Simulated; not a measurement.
## The (100) surface of silicon, 1x1 symmetric dihydride (bottom of the slab: dihydride, held)

The numbers are results of HSE06, at the PBE geometry (plane waves to 420 eV, PAW), not measurements.

Model: 12-atom slab, 11.5 Å thick at the start with caps and adatoms (thin: gaps and levels are the slab's own), 4x4x1 mesh, Fermi-Dirac 0.025 eV, dipole correction, single point; on the structure that PBE left under its start's symmetry; no spin, no spin-orbit, no U. In PBE it lies 0.14 eV a 1x1 cell over the lowest computed structure of the same composition (1x1 canted dihydride).

```json
{
  "gap_of_the_slab_on_its_k_mesh": "1.82 eV",
  "highest_filled_level_below_the_top_vacuum_level": "5.39 eV",
  "cost": "about 4 core-minutes (a rough figure)"
}
```
